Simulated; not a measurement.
System: interstitial H in monoclinic ZrO2 with all lengths changed by +1 % (charge state +1). Level of theory: PBE, PAW (plane waves to 420 eV).

Cell of 96 host sites held at the strained lattice (strain from the relaxed PBE one, atoms relaxed); the Γ point alone; Fermi-Dirac width 0.01 eV, spin-restricted; finite-size errors left in. Static, classical nuclei. The charge state is imposed; whether it is stable for some Fermi level was not computed. Sites that were not tried may lie lower.

Barriers: single points on a 2×2×2 k-point mesh shifted by half a step at the bands' geometries.

The step: a direct jump of one H atom. Atoms about the jump, Cartesian Å from the middle of the jump, before and after:

```tsv
atom	x0	y0	z0	x1	y1	z1
H1	-0.38	0.42	-0.91	0.38	-0.42	0.91
O2	0.00	-0.35	-1.39	0.10	-0.54	-1.55
O3	-0.40	-1.32	1.15	-0.23	-1.16	1.11
Zr4	-1.24	-2.11	-0.72	-1.16	-2.02	-0.84
Zr5	1.98	0.70	-1.20	1.83	0.66	-1.24
O6	2.52	-0.85	0.19	2.49	-0.88	0.19
O7	0.55	-3.12	-0.47	0.56	-3.18	-0.40
Zr8	-1.62	0.16	1.93	-1.74	0.26	1.97
O9	0.56	2.07	-0.44	0.56	2.10	-0.44
O10	-2.76	-0.89	0.20	-2.66	-0.87	0.23
Zr11	1.33	-2.47	1.47	1.45	-2.58	1.50
O12	0.10	1.33	2.25	0.09	1.31	2.21
O13	-2.22	-0.99	-2.48	-2.28	-0.96	-2.48
O14	-2.30	1.68	0.50	-2.34	1.72	0.52
Zr15	-0.71	0.20	-3.52	-0.69	0.17	-3.46
O16	-1.83	1.74	-2.17	-1.86	1.77	-2.16
O17	2.04	-0.96	2.86	2.06	-1.00	2.86
O18	1.05	1.33	-3.10	1.02	1.35	-3.12
O19	2.96	1.72	0.48	2.94	1.69	0.48
O20	2.95	-0.92	-2.47	2.97	-0.94	-2.50
O21	-2.30	-3.59	0.50	-2.28	-3.57	0.50
Zr22	-3.46	0.65	-1.20	-3.44	0.66	-1.20
Zr23	1.34	2.80	1.48	1.34	2.80	1.46
O24	-0.84	-0.53	3.84	-0.85	-0.53	3.79
```

Question: Where do these atoms stand at the saddle point, and how high is it?

Answer: 
| atom | x | y | z |
|---|---|---|---|
| H1 | 0.05 | -0.58 | -0.14 |
| O2 | 0.09 | -0.48 | -1.34 |
| O3 | -0.24 | -1.10 | 0.97 |
| Zr4 | -1.28 | -2.14 | -0.81 |
| Zr5 | 1.89 | 0.71 | -1.20 |
| O6 | 2.54 | -0.85 | 0.18 |
| O7 | 0.52 | -3.18 | -0.43 |
| Zr8 | -1.64 | 0.22 | 1.93 |
| O9 | 0.59 | 2.14 | -0.43 |
| O10 | -2.73 | -0.89 | 0.21 |
| Zr11 | 1.37 | -2.48 | 1.47 |
| O12 | 0.08 | 1.40 | 2.27 |
| O13 | -2.22 | -1.01 | -2.47 |
| O14 | -2.32 | 1.70 | 0.51 |
| Zr15 | -0.70 | 0.20 | -3.45 |
| O16 | -1.84 | 1.74 | -2.16 |
| O17 | 2.06 | -0.95 | 2.85 |
| O18 | 1.02 | 1.33 | -3.08 |
| O19 | 2.95 | 1.72 | 0.49 |
| O20 | 2.97 | -0.93 | -2.49 |
| O21 | -2.29 | -3.57 | 0.49 |
| Zr22 | -3.45 | 0.66 | -1.19 |
| Zr23 | 1.34 | 2.83 | 1.48 |
| O24 | -0.80 | -0.56 | 3.76 |
It lies 0.34 eV above the start and 0.33 eV above the end. The saddle point's order was not checked.
